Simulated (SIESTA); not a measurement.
Input and output of a self-consistent single point for CdSe (P6_3mc, 8 atoms in the cell) (SIESTA).

Method of the run: GGA PBE with spin-orbit coupling, numerical atomic orbitals DZP, PseudoDojo PBE fully relativistic norm-conserving potentials (rewritten from UPF to PSML) (SIESTA).

```xyz
8
Lattice="4.4068 0.0000 0.0000 -2.2034 3.8164 0.0000 0.0000 0.0000 14.4267" Properties=species:S:1:pos:R:3 pbc="T T T"
Cd     0.0000     0.0000     0.0000
Cd     0.0000     0.0000     7.2133
Cd     2.2034     1.2721    10.8226
Cd     0.0000     2.5443     3.6093
Se     0.0000     0.0000    11.7168
Se     0.0000     0.0000     4.5034
Se     2.2034     1.2721     8.1264
Se     0.0000     2.5443     0.9131
```

Reference input (self-consistent single point, DFT, GGA PBE, numerical atomic orbitals DZP, PseudoDojo PBE standard norm-conserving potentials (rewritten from UPF to PSML)): XC.functional = GGA; XC.authors = PBE; potentials = PseudoDojo PBE standard; PAO.BasisSize = DZP; PAO.EnergyShift = 0.01 Ry; MeshCutoff = 300 Ry; kgrid.MonkhorstPack = 4 4 1; OccupationFunction = FD; ElectronicTemperature = 0.1 eV; MaxSCFIterations = 150; SCF.Mixer.Method = Pulay; SCF.Mixer.Weight = 0.2. This run's input differs from it in these lines:

```diff
@@ -1,2 +1,2 @@
-# files in the folder: Cd.psml Se.psml (PseudoDojo PBE standard)
+# files in the folder: Cd.psml Se.psml (PseudoDojo PBE fully relativistic)
 SystemName  CdSe
@@ -40,2 +40,13 @@
 ElectronicTemperature        0.1 eV
+Spin                         spin-orbit
+%block DM.InitSpin
+  1 0.00 0.00 0.00
+  2 0.00 0.00 0.00
+  3 0.00 0.00 0.00
+  4 0.00 0.00 0.00
+  5 0.00 0.00 0.00
+  6 0.00 0.00 0.00
+  7 0.00 0.00 0.00
+  8 0.00 0.00 0.00
+%endblock DM.InitSpin
```

The program printed (abridged):

```
        iscf     Eharris(eV)        E_KS(eV)     FreeEng(eV)     dDmax    Ef(eV) dHmax(eV)
   scf:    1   -32235.447893   -32255.177492   -32255.180625  0.699794 -3.288404 12.356096
     spin moment: {S} , |S| = {    0.00000    0.00000   -0.00000 }     0.00000
   scf:    2   -32270.006292   -32263.364838   -32263.369130  0.095429 -3.472105  6.328645
     spin moment: {S} , |S| = {    0.00000    0.00000   -0.00000 }     0.00000
   scf:    3   -32267.259488   -32265.961503   -32265.971774  0.095104 -3.634789  0.862139
     spin moment: {S} , |S| = {    0.00000    0.00000   -0.00000 }     0.00000
   [... lines left out ...]
     spin moment: {S} , |S| = {    0.00000   -0.00000   -0.00000 }     0.00000
   scf:    9   -32265.987209   -32265.987331   -32265.997028  0.000113 -3.819118  0.004668
     spin moment: {S} , |S| = {    0.00000   -0.00000   -0.00000 }     0.00000
   scf:   10   -32265.987369   -32265.987332   -32265.997029  0.000047 -3.819303  0.002076
     spin moment: {S} , |S| = {    0.00000    0.00000    0.00000 }     0.00000
   scf:   11   -32265.987363   -32265.987332   -32265.997030  0.000036 -3.819436  0.000093
     spin moment: {S} , |S| = {    0.00000   -0.00000    0.00000 }     0.00000
SCF Convergence by DM+H criterion
max |DM_out - DM_in|         :     0.0000362325
max |H_out - H_in|      (eV) :     0.0000933610
SCF cycle converged after 11 iterations

Using DM_out to compute the final energy and forces

siesta: E_KS(eV) =           -32265.9873

siesta: E_KS - E_eggbox =    -32265.9873

siesta: Atomic forces (eV/Ang):
     1   -0.000144    0.000083    0.004359
     2    0.000144   -0.000083    0.004359
     3   -0.000206    0.000119   -0.015865
     4    0.000206   -0.000119   -0.015865
     5    0.000144   -0.000084    0.109671
     6   -0.000144    0.000084    0.109671
     7   -0.000023    0.000014   -0.057213
     8    0.000023   -0.000014   -0.057213
   Tot   -0.000000   -0.000000    0.081904
   Max    0.109671
   Res    0.036023    sqrt( Sum f_i^2 / 3N )
   Max    0.109671    constrained

   [... lines left out ...]
siesta: FreeEng =    -32265.997030
siesta: Cell volume =        242.626686 Ang**3
siesta:         -20.69473152        -21.97867650  kBar
   [... lines left out ...]
     5    -0.256802   16.256802    0.000000   -0.000000    0.000000   -0.000000  Se
     6    -0.256802   16.256802    0.000000    0.000000   -0.000000    0.000000  Se
     7    -0.267104   16.267104    0.000000    0.000000   -0.000000    0.000000  Se
     8    -0.267104   16.267104    0.000000   -0.000000   -0.000000    0.000000  Se
 Total    -0.000000                0.000000    0.000000   -0.000000    0.000000
```

The run converged in 11 iterations. Against the reference run the pressure goes from -1.96 to -2.07 GPa, the largest force hardly changes (0.108 to 0.110 eV/Å) and the gap on the mesh goes from 0.642 to 0.524 eV. The full log also holds: “initDM: WARNING: atom 1 has a closed-shell and cannot be polarized”. The full log also holds: “initDM: WARNING: atom 2 has a closed-shell and cannot be polarized”.

The starting cell was generated: these elements placed on a structure prototype, without a prior relaxation; it need not be a known phase or ordering of this composition. Its lattice was rescaled by a random factor within 2.5 % of one. Values carry the incompleteness of an atom-centred basis.

Cost on one core of a shared machine: roughly 60 s.
